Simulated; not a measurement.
Base system: InSe in the beta-GaS type structure (space group P6_3/mmc, No. 194).

```
CELL_PARAMETERS angstrom
      3.95293     0.00000     0.00000
     -1.97647     3.42334     0.00000
      0.00000     0.00000    16.30887
ATOMIC_POSITIONS crystal
  In 0.33333 0.66667 0.66570
  In 0.66667 0.33333 0.16570
  In 0.66667 0.33333 0.33430
  In 0.33333 0.66667 0.83430
  Se 0.33333 0.66667 0.08637
  Se 0.66667 0.33333 0.58637
  Se 0.66667 0.33333 0.91363
  Se 0.33333 0.66667 0.41363
```

Computed with DFT with PBEsol-D3(BJ), PAW potentials and a 420 eV plane-wave cutoff, no spin-orbit coupling.

One change was made to it. Results:

The space group is still P6_3/mmc (No. 194); the lattice parameter a drops by 0.900 Å to 3.053 Å.

Question: Which of these changes matches the shifts?
A. Se → W
B. In → Cd
C. In → Sb

Answer: A, Se → W. For comparison, the lattice parameter a in the other runs: In → Sb gives 3.534 Å; In → Cd gives 4.306 Å.

A substituted structure can be a hypothetical phase: it was relaxed in the symmetry of its start and not tested for stability. No spin polarisation for InW. InW, SbSe and CdSe changed shape or symmetry markedly on relaxing and may have left the parent's structure type. The program warned that a D3 coordination switch lies within reach, so dispersion energies are less smooth here.
